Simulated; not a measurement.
# Hypothetical simple cubic Ru: response to strain

Consider Ru in the simple cubic structure (space group Pm-3m, No. 221; a = 2.512 Å; a hypothetical phase, not in the database extracts checked; relaxed with 0.1 eV smearing). Axes: x, y, z lie along the cube axes.

Strains are applied to the cell and any free atomic positions relax; under biaxial strain the out-of-plane vector relaxes too; under stress the whole cell relaxes.

Computed with PBE (PAW; 420 eV plane waves; no spin-orbit coupling).

Notes on the quantities. energy relative to the base: free energy F.

| case | energy relative to the base | shortest interatomic distance | space group |
|---|---|---|---|
| base | 0 meV/atom | 2.512 Å | Pm-3m (No. 221) |
| biaxial strain −0.96 %, plane normal [110], relaxed out of plane | (withheld) | (withheld) | Cmmm (No. 65) |
| biaxial strain +4.65 %, plane normal [110], relaxed out of plane | +26 meV/atom | 2.490 Å | Cmmm (No. 65) |
| biaxial strain +4.29 %, plane normal [111], relaxed out of plane | +13 meV/atom | 2.525 Å | R-3m (No. 166) |
| isotropic strain +2.83 % | +70 meV/atom | 2.583 Å | Pm-3m (No. 221) |
| uniaxial stress, 0.5 GPa compression along z | +0.1 meV/atom | 2.506 Å | P4/mmm (No. 123) |
| uniaxial stress, 2 GPa compression along z | +1.0 meV/atom | 2.486 Å | P4/mmm (No. 123) |

Problem. What belongs in the blanks?

Solution. 
- biaxial strain −0.96 %, plane normal [110], relaxed out of plane, energy relative to the base: +1.4 meV/atom
- biaxial strain −0.96 %, plane normal [110], relaxed out of plane, shortest interatomic distance: 2.488 Å

Stability under load was not tested beyond the relaxation. All final runs are without spin polarisation. A magnetic state of this hypothetical phase, if there is one, would be missed.
